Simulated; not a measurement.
# Worked sum: energy of the reaction between neutral defects in SiC (4H, P6₃mc)

This concerns the energy of the reaction between neutral defects in SiC (4H, P6₃mc). Reaction: cell B + Si (diamond) → cell A. The sign is products less reactants.

A: a supercell of 72 sites of SiC (4H, P6₃mc) with Li off the lattice sites (3 C at 1.94 Å and 6 Si at 2.22–2.33 Å); an odd number of electrons; spin state with PBE: no moments.

B: a supercell of 72 sites of SiC (4H, P6₃mc) with Li on a Si site (4 C at 2.08–2.09 Å); an odd number of electrons; spin state with PBE: net moment 1.2 μB a cell.

Method: PAW, neutral cells at 0 K with nuclei at rest, on structures from PBE. The program runs with its PAW set soft_1. Other levels take these structures. The lattices are those relaxed with PBE, so at other levels the solids can be strained, which adds to the spread. Larger cells are relaxed from a start prepared with the learned potential CHGNet, on a coarser mesh till forces fall under 0.03 eV/Å, which some starts already meet. A dispersion term (D3(BJ), or D4 for r2SCAN) was computed beside these levels and is taken off wherever the name lacks it. Space groups of crystals are read within 0.01 Å. Spin states are those reached from the starting moments, not proven ground states. Cell B has symmetry P3m1 within 0.02 Å and got no random move, so less symmetric positions, which may lie lower, weren't tried.

Total energies of the cells in eV, at zero smearing width. They compare only within one column; the weights balance every element.

```json
[
 {"cell": "A: SiC:Li_i", "atoms": "73", "weight": "+1", "r2SCAN": "-32290.11408", "r2SCAN+D4": "-32298.92613"},
 {"cell": "B: SiC:Li_Si", "atoms": "72", "weight": "−1", "r2SCAN": "-31648.28832", "r2SCAN+D4": "-31656.86632"},
 {"cell": "Si (diamond)", "atoms": "2", "weight": "−1/2", "r2SCAN": "-1278.12992", "r2SCAN+D4": "-1278.36392"}
]
```

r2SCAN: (-32290.11408) − (-31648.28832) − 1/2 × (-1278.12992) = -2.761 eV.

r2SCAN+D4: (-32298.92613) − (-31656.86632) − 1/2 × (-1278.36392) = -2.878 eV.

What follows from the r2SCAN value: Per mole of the reaction as written, -2.761 eV × 96.485 = -266.4 kJ.
